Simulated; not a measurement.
Starting structure for the (110) surface of bcc W, p(2x2), one W site of the top plane empty (bottom of the slab: a bare face, its two planes held).

```
CELL_PARAMETERS angstrom
      5.51535     0.00000     0.00000
     -1.83845     5.19992     0.00000
      0.00000     0.00000    27.50000
ATOMIC_POSITIONS crystal
  W  0.25000 0.25000 0.29531
  W  0.25000 0.75000 0.29531
  W  0.75000 0.25000 0.29531
  W  0.75000 0.75000 0.29531
  W  0.50000 0.50000 0.37718
  W  0.50000 0.00000 0.37718
  W  0.00000 0.50000 0.37718
  W  0.00000 0.00000 0.37718
  W  0.75000 0.75000 0.45906
  W  0.75000 0.25000 0.45906
  W  0.25000 0.75000 0.45906
  W  0.25000 0.25000 0.45906
  W  0.00000 0.00000 0.54094
  W  0.00000 0.50000 0.54094
  W  0.50000 0.00000 0.54094
  W  0.50000 0.50000 0.54094
  W  0.25000 0.25000 0.62282
  W  0.25000 0.75000 0.62282
  W  0.75000 0.25000 0.62282
  W  0.75000 0.75000 0.62282
  W  0.50000 0.00000 0.70469
  W  0.00000 0.50000 0.70469
  W  0.00000 0.00000 0.70469
```

Computed with PBE (plane waves to 420 eV, PAW).

Model: 23-atom slab, 11.3 Å thick at the start with caps and adatoms (thin: gaps and levels are the slab's own), 7x7x1 mesh, Fermi-Dirac 0.1 eV, dipole correction, 8 atoms held, the rest relaxed; start symmetry kept, larger cells not searched; no spin, no spin-orbit, no U. Held atoms (counted from 1): 1, 2, 3, 4, 5, 6, 7, 8.

### Question
Which atoms move most when this structure relaxes, how far, and what energy is gained?

### Answer
the energy falls by 0.64 eV. In PBE it lies 0.20 eV a 1x1 cell over the lowest computed structure of the same composition (one row in 4 of the top plane missing). Moves over a fifth of the largest (Å, atoms counted from 1):

| atom | Δx | Δy | Δz |
|---|---|---|---|
| W21 | 0.00 | 0.00 | -0.22 |
| W22 | 0.00 | 0.00 | -0.22 |
| W23 | 0.00 | 0.00 | -0.15 |
| W18 | 0.04 | -0.03 | -0.01 |
| W19 | -0.04 | 0.03 | -0.01 |

Path of the relaxation:

| step | E − E_final (eV) | largest force component (eV/Å) |
|---|---|---|
| 1 | 0.635 | 1.774 |
| 2 | 0.163 | 1.265 |
| 3 | 0.048 | 0.379 |
| 4 | 0.012 | 0.320 |
| 5 | 0.000 | 0.050 |
| 6 | 0.000 | 0.012 |
